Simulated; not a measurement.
The parent structure is InP in the zinc blende structure (space group F-43m, No. 216; a = 5.959 Å). Axes: x, y, z lie along the cube axes.

Method: PBE/PAW, no spin-orbit coupling.

Strains are applied to the cell and any free atomic positions relax; under biaxial strain the out-of-plane vector relaxes too.

One change was made to it. Results:

```csv
quantity,base,after
shortest interatomic distance,2.580 Å,2.575 Å
band gap,0.44 eV,0.46 eV
"valence-band top at Γ (three highest levels, from the VBM)","0.00, 0.00, 0.00 eV","0.00, 0.00, -0.07 eV"
```

Which of these changes matches the shifts?
A) biaxial strain −4.16 %, plane normal [111], relaxed out of plane
B) tensor shear ε_xy = +1.22 %
C) biaxial strain −0.72 %, plane normal [001], relaxed out of plane

C, biaxial strain −0.72 %, plane normal [001], relaxed out of plane. For comparison, the valence-band top at Γ in the other runs: tensor shear ε_xy = +1.22 % gives 0.00, -0.08, -0.14 eV; biaxial strain −4.16 %, plane normal [111], relaxed out of plane gives 0.00, 0.00, -0.52 eV.

Whether these cells are dynamically stable was not tested.
